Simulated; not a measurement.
Competing hops of interstitial Na in amorphous Si20P2O45 (a melt-quenched model of 67 atoms), charge state +1

Defect migration in amorphous Si20P2O45 (a melt-quenched model of 67 atoms): interstitial Na, charge state +1. These are PBE, PAW (plane waves to 420 eV) values and carry that method's errors.

Cell of 67 host sites held at the glass model's own volume; the Γ point alone; Fermi-Dirac width 0.01 eV, spin-restricted; finite-size errors left in. No zero-point or tunnelling terms. This is one neighbourhood of one small, fast-quenched model, and the added charge may sit on a native defect of the glass. The charge state is imposed; whether it is stable for some Fermi level was not computed. Sites that were not tried may lie lower.

Barriers: single points on a 2×2×2 k-point mesh shifted by half a step at the bands' geometries.

```csv
Route,Start site over the lowest site run (eV),Hop (Å),Forward barrier (eV),Backward barrier (eV),Neighbours at the start,Neighbours at the saddle,Saddle order,"Forward, on the band's own sampling (eV)"
"a concerted move, in which Na travels most (a rearrangement that moves the defect's centre by under 1 Å)",0.06,0.79,0.04,0.10,"O at 2.14, O at 2.45, O at 2.56 Å","O at 2.11, O at 2.35, O at 2.66, O at 2.71 Å",not checked,0.04
```

Paths come from CI-NEB runs.   A further band (a concerted move, in which Na travels most (a rearrangement that moves the defect's centre by under 1 Å), 0.93 Å) gave 0.040 eV forward on its own sampling, 0.10 eV above the lowest site run, but it passes through another well, so it is not taken as a result. A further band (a concerted move, in which Na travels most, 4.03 Å) gave 0.74 eV forward on its own sampling, 0.76 eV above the lowest site run, but a shoulder points to a second hump between its images, so it is not taken as a result.

The whole set of runs took roughly 2.2 core-hours.
